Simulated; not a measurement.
# The (100) surface of MnP-type NiSi in its 1x1 cell (cut with top plane Si, bottom plane Si), outermost plane spacing 0.89 Å in the ideal cut

Calculation: PBE (plane waves to 420 eV, PAW).

Set-up: 20 atoms, Ni10Si10, 12.2 Å thick at the start; mesh 11x7x1; 0.1 eV smearing; dipole correction on; all atoms relaxed; symmetry of the start imposed; no spin (magnetic order not tried), no spin-orbit, no U.

| Property | Value |
|---|---|
| surface energy (mean of both faces) | 2.10 J/m² |
| surface energy before relaxation | 2.19 J/m² |
| work function of the top face | 4.85 eV |
| energy released by relaxation | 0.19 eV |
| cost | very roughly 6 core-minutes |
